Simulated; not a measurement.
# (Cu,Ag)2ZnSnS4: AgCuSnZnS4

A 16-atom cell of (Cu,Ag)2ZnSnS4 started in the kesterite structure, site fractions Cu 0.500, Ag 0.500, short-range order 0.00 among the nearest mixed sites of the first mixed sublattice (0 is random, a negative value favours unlike neighbours), space group P2 at the end.

These are PBE (plane waves to 420 eV, PAW) values and carry that method's errors. Spin–orbit coupling is left out. Its k-point mesh 4×4×2, Fermi–Dirac width 0.01 eV.

volume per atom: 21.96 Å³
Ag–S bonds (within 1.22 times the sum of covalent radii): 2.531 Å on average, from 2.529 to 2.533 (8)
Cu–S bonds (within 1.22 times the sum of covalent radii): 2.345 Å on average, from 2.337 to 2.353 (8)
S–Zn bonds (within 1.22 times the sum of covalent radii): 2.370 Å on average, from 2.363 to 2.377 (8)
S–Sn bonds (within 1.22 times the sum of covalent radii): 2.466 Å on average, from 2.451 to 2.478 (8)
PBE gap over the mesh and listed points off it: 0.16 eV

```xyz
16
Lattice="5.6477 0.0000 0.0000 0.0000 5.6004 0.0000 0.0000 0.0000 11.1094" Properties=species:S:1:pos:R:3 pbc="T T T"
Ag     0.0000     0.0000    -0.0886
Cu     2.8239     2.8002     5.6482
Ag     0.0000     2.8002     2.8479
Cu     2.8239     0.0000     8.2514
Zn     2.8239     0.0000     2.8410
Zn     0.0000     2.8002     8.2832
Sn     0.0000     0.0000     5.6059
Sn     2.8239     2.8002    -0.0613
S      1.5104     4.2432     1.4215
S      4.1857     1.4365     6.9980
S      1.5456     1.3914     4.2763
S      4.1806     4.1851     9.5231
S      1.4620     4.1639     6.9980
S      4.1374     1.3572     1.4215
S      1.4671     1.4153     9.5231
S      4.1021     4.2090     4.2763
```
